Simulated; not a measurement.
Start from MgTe in the zinc blende structure (space group F-43m, No. 216; a = 6.4393 Å). Axes: x, y, z lie along the cube axes.

Level of theory: plane-wave PAW DFT at the PBEsol level (unnamed code 420 eV), without spin-orbit coupling.

Before the change:

| Item | Value |
|---|---|
| Volume per atom | 33.38 Å³ |
| Band gap | 2.35 eV |

It is then changed as follows: tensile biaxial strain of 2.00 % in the plane normal to [001], as in epitaxy on a mismatched substrate; the out-of-plane cell vector and the atoms relax.

### Question
What does the calculation give for the in-plane stress, hole mass, volume per atom and band gap after the change?

### Answer
The mean in-plane stress (compression positive) comes out as -0.6 GPa; the hole mass is 0.19 mₑ out of plane, 0.84 mₑ in plane (at Γ); the volume per atom increases by 0.338 Å³ (33.38 Å³ → 33.71 Å³); the band gap shrinks by 0.14 eV, from 2.35 eV to 2.21 eV.

Spin-orbit coupling, missing from the scalar runs, can matter with Te. Masses are band curvatures over ±0.01 Å⁻¹ around the edge. No phonon test of stability was made.
